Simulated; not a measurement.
**Defect calculation: Cu vacancy + W on the Cu site in fcc Cu**

The numbers are results of PBE, PAW (plane waves to 420 eV), not measurements. Details: 32-site cell; 6×6×6 shifted k-points; start: the Cu site; Cu 2.57 Å away; no spin–orbit coupling; no Hubbard U; energies good to tenths of an eV; the relaxation kept the symmetry of the starting site; relaxed from one start, so a lower configuration may exist.

Neighbours after relaxation, in Å: of the emptied site: W 2.48, Cu 2.50, Cu 2.50, Cu 2.54, Cu 2.54, Cu 2.54, Cu 2.54, Cu 2.54 (the shell may go on); of the W atom: Cu 2.56, Cu 2.56, Cu 2.56, Cu 2.56, Cu 2.59, Cu 2.59, Cu 2.62, Cu 2.62 (the shell may go on).

Formation energies E_f are those of the neutral cell. Chemical conditions: host crystal and elements as references (Δμ(Cu) = 0.00 eV, Δμ(W) = 0.00 eV; W taken from its element, since no compound that bounds it was computed at this level; only phases computed here count, gases as isolated molecules at 0 K). Reference phases: Cu: fcc Cu, W: bcc W.

The name describes the start; the neighbours show where the atoms ended.

```tsv
charge	moment (μB)	point group	largest move off a lattice site (Å)	E_f, host crystal and elements as references (eV)
0	not spin-polarised	C2v	0.09	3.23
```

Point groups are those of the whole cell at tolerances of 0.03 and 0.1 Å ("near" where only the looser one holds); none is given for unsettled states.

All states together cost about 40 core-minutes (a rough figure).
